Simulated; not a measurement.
SrSnO3/NaTaO3 cubic perovskite (001) superlattice Na3Sn4Sr5Ta4O24 on SrTiO3, with like interfaces (SrSnO3 and NaTaO3 held in this type, which need not be the stable form; untilted and non-polar, as the cell's symmetry holds it, where a distortion can lie lower)

A (001) superlattice of 4 unit cells of SrSnO3 and 4 of NaTaO3 (both in the cubic perovskite type), in-plane lattice that of SrTiO3; the first cation plane of NaTaO3 is replaced by that of SrSnO3, so both interfaces are alike; the cell holds Sr5O24Sn4Ta4Na3 (SrSnO3 and NaTaO3 held in this type, which need not be the stable form; untilted and non-polar, as the cell's symmetry holds it, where a distortion can lie lower).

Calculation: PBE (plane waves to 420 eV, PAW). Spin–orbit coupling is left out; the runs are not spin-polarised. Its k-point mesh 9×9×1, Fermi–Dirac width 0.05 eV.

period: 33.10 Å
in-plane lattice vector: 3.936 Å
strain of bulk SrSnO3 held on this lattice, in plane and along the normal: -4.15 %, then +2.64 %
strain of bulk NaTaO3 held on this lattice, in plane and along the normal: -1.02 %, then +0.34 %
PBE gap of the superlattice by band count: none; the Sr plane in place of a Na plane brings one extra electron per cell, which goes into the conduction bands, so the cell is metallic by its composition and not because PBE closes a gap
band offsets: not given, since the middle of a layer isn't like its bulk (the averaged potential bends, or planes rumple or pair)

```
CELL_PARAMETERS angstrom
      3.93647     0.00000     0.00000
      0.00000     3.93647     0.00000
      0.00000     0.00000    33.09655
ATOMIC_POSITIONS crystal
  Sr 0.00000 0.00000 0.00137
  O  0.50000 0.50000 0.99890
  Sn 0.50000 0.50000 0.06382
  O  0.50000 0.00000 0.06181
  O  0.00000 0.50000 0.06181
  Sr 0.00000 0.00000 0.12874
  O  0.50000 0.50000 0.12712
  Sn 0.50000 0.50000 0.19181
  O  0.50000 0.00000 0.19102
  O  0.00000 0.50000 0.19102
  Sr 0.00000 0.00000 0.25585
  O  0.50000 0.50000 0.25585
  Sn 0.50000 0.50000 0.31989
  O  0.50000 0.00000 0.32067
  O  0.00000 0.50000 0.32067
  Sr 0.00000 0.00000 0.38296
  O  0.50000 0.50000 0.38458
  Sn 0.50000 0.50000 0.44788
  O  0.50000 0.00000 0.44989
  O  0.00000 0.50000 0.44989
  Sr 0.00000 0.00000 0.51033
  O  0.50000 0.50000 0.51280
  Ta 0.50000 0.50000 0.57517
  O  0.50000 0.00000 0.57137
  O  0.00000 0.50000 0.57137
  Na 0.00000 0.00000 0.63988
  O  0.50000 0.50000 0.63372
  Ta 0.50000 0.50000 0.69595
  O  0.50000 0.00000 0.69465
  O  0.00000 0.50000 0.69465
  Na 0.00000 0.00000 0.75585
  O  0.50000 0.50000 0.75585
  Ta 0.50000 0.50000 0.81575
  O  0.50000 0.00000 0.81705
  O  0.00000 0.50000 0.81705
  Na 0.00000 0.00000 0.87182
  O  0.50000 0.50000 0.87797
  Ta 0.50000 0.50000 0.93653
  O  0.50000 0.00000 0.94032
  O  0.00000 0.50000 0.94032
```
